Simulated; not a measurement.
Rock-salt ZnO (high-pressure phase) was calculated with B3LYP (VWN-RPA form) (plane waves, PAW).

Run with plane-wave cutoff 460 eV, 10×10×10 k mesh, Fermi–Dirac smearing 0.01 eV, scalar-relativistic PAW data made under PBE.

Energies at three volumes about the minimum:

| V (Å³/atom) | E − E_lowest (meV/atom) |
|---|---|
| 9.741 | 6.66 |
| 10.059 | 0.00 |
| 10.311 | 2.69 |

Task: Fit a parabola by hand: where is the minimum, what lattice constant follows, and what is the bulk modulus?

Result: Slopes: (0.00 − 6.66)/(10.059 − 9.741) = -20.943 and (2.69 − 0.00)/(10.311 − 10.059) = 10.675 meV/Å³. Curvature E″ = 2 × (10.675 − (-20.943))/(10.311 − 9.741) = 110.940 meV/Å⁶. From the middle of the first interval, the slope vanishes at V0 = 9.9000 − (-20.943)/110.940 = 10.089 Å³/atom. B = V0 E″ = 10.089 × 110.940 meV/Å³ × 0.1602 GPa per meV/Å³ = 179 GPa. With 8 atoms in the cube, a = (8 × 10.089)^(1/3) = 4.322 Å. The full Birch–Murnaghan fit to all volumes gives V0 = 10.082 Å³/atom and B0 = 175 GPa.

Note: the relaxation could not lower the start's symmetry, so the cell can be a saddle point above a distorted one.
